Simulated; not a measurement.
**Effect of isotropic strain +0.60 % on TaC**

The parent structure is TaC in the rock salt structure (space group Fm-3m, No. 225; a = 4.462 Å).

Modification: an isotropic linear strain of +0.60 %; the atoms relax in the strained cell.

Method: r2SCAN (plane waves to 500 eV, PAW, without spin-orbit coupling). Γ-centred 18×18×18 mesh, Fermi–Dirac width 0.05 eV.

| quantity | base | changed | shift |
|---|---|---|---|
| space group | Fm-3m (No. 225) | Fm-3m (No. 225) | – |
| shortest interatomic distance | 2.231 Å | 2.245 Å | +0.0134 Å |
| energy relative to the base (free energy F) | 0 meV/atom | +3.7 meV/atom | +3.7 meV/atom |
| pressure | 0.0 GPa | -5.9 GPa | -5.9 GPa |
| band gap | zero | zero | – |

Final structure:

```
CELL_PARAMETERS angstrom
      0.00000     2.24454     2.24454
      2.24454     0.00000     2.24454
      2.24454     2.24454     0.00000
ATOMIC_POSITIONS crystal
  C  0.00000 0.00000 0.00000
  Ta 0.50000 0.50000 0.50000
```

Stability against distortions was not tested. All final runs are without spin polarisation. An odd electron count without spin: TaC.

The program is a code for electronic structure.
